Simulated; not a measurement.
## CdSiAs2 (I-42d, No. 122, 8 atoms in the cell; start mp-3078)

All values below come from PBEsol (PAW).

Run with plane-wave cutoff 520 eV, 8×8×8 k mesh, Fermi–Dirac smearing 0.01 eV, scalar-relativistic PAW data made under PBE.

Cell (relaxed at this level):

```xyz
8
Lattice="-2.9382 2.9382 5.4798 2.9382 -2.9382 5.4798 2.9382 2.9382 -5.4798" Properties=species:S:1:pos:R:3 pbc="T T T"
Cd     0.0000     2.9382     2.7399
Cd     0.0000     0.0000     0.0000
Si     2.9382     0.0000     2.7399
Si     0.0000     0.0000     5.4798
As     1.4691     4.1885    -1.3699
As     1.2503     1.4691     6.8497
As     1.4691    -1.2503     4.1098
As     1.6879     1.4691     1.3699
```

```
Quantity   Result
--------  -------
band gap  0.60 eV
```

Spin–orbit coupling is not included.

Static lattice: no zero-point or thermal effects.

A start named mp-… is a Materials Project structure, which need not be a measured phase.
